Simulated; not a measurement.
This concerns the formation energy of SrVHO2 (P4/mmm) from the elements. Reaction: Sr (fcc) + V (bcc) + 1/2 H2 (gas) + O2 (gas) → SrVHO2 (P4/mmm). A negative value means that the right-hand side lies lower. The value is per atom of the solid.

SrVHO2 (P4/mmm), 10 atoms in the cell; this is a structure built by hand that this text hasn't matched to a measured one; metallic (partly filled levels) with PBE; spin state with PBE: moments up on 1 and down on 1 atoms, net moment 0.0 μB a cell, k-point mesh 8×8×8 on the run's own vectors.
```yaml
crystal:
  lattice:
    - [2.77891, 2.77891, -3.68394]
    - [-2.77891, 2.77891, 3.68394]
    - [2.77891, -2.77891, 3.68394]
  atoms:
    - { symbol: Sr, position: [0.50000, 0.75000, 0.25000] }
    - { symbol: V, position: [0.00000, 0.00000, 0.00000] }
    - { symbol: O, position: [0.50000, 0.25000, 0.25000] }
    - { symbol: O, position: [0.00000, 0.25000, 0.75000] }
    - { symbol: H, position: [0.00000, 0.25000, 0.25000] }
    - { symbol: Sr, position: [0.50000, 0.25000, 0.75000] }
    - { symbol: V, position: [0.00000, 0.50000, 0.50000] }
    - { symbol: O, position: [0.50000, 0.75000, 0.75000] }
    - { symbol: O, position: [0.00000, 0.75000, 0.25000] }
    - { symbol: H, position: [0.00000, 0.75000, 0.75000] }
```
Directions of the spins with PBE, in the order of the atoms (0 for none): 0 + 0 0 0 0 - 0 0 0.

Sr (fcc, Fm-3m), 1 atom in the cell, k-point mesh 18×18×18 on the run's own vectors. Conventional cell: a = 6.0386 Å, b = 6.0386 Å, c = 6.0386 Å, α = 90.00°, β = 90.00°, γ = 90.00°.

V (bcc, Im-3m), 1 atom in the cell; spin state with PBE: no moments, k-point mesh 28×28×28 on the run's own vectors. Conventional cell: a = 2.9989 Å, b = 2.9989 Å, c = 2.9989 Å, α = 90.00°, β = 90.00°, γ = 90.00°.

An isolated H2 molecule (singlet) in a box of 11 × 11 × 13 Å.

An isolated O2 molecule (triplet) in a box of 11 × 11 × 13 Å.

Computed with an electronic-structure code (plane waves, PAW), its PAW set soft_1, cutoff 420 eV. The structures are at rest with PBE. Neutral cells; Fermi-Dirac smearing of at most 0.10 eV in the solids, energies taken to zero width. A dispersion term (D3(BJ), or D4 for r2SCAN) was computed beside these levels and is taken off wherever the name lacks it. Space groups of crystals are read within 0.01 Å. Static lattices, no vibrational contributions. The structures are the rest points that the relaxations reached, not proven lowest. The d electrons get no Hubbard U. Spin states are those reached from the starting moments, not proven ground states.

Question: Estimate the value that PBE returns for this input.

Answer: -1.97 eV/atom, for Sr (fcc) + V (bcc) + 1/2 H2 (gas) + O2 (gas) → SrVHO2 (P4/mmm).

The program is a quantum-chemistry and plane-wave code.
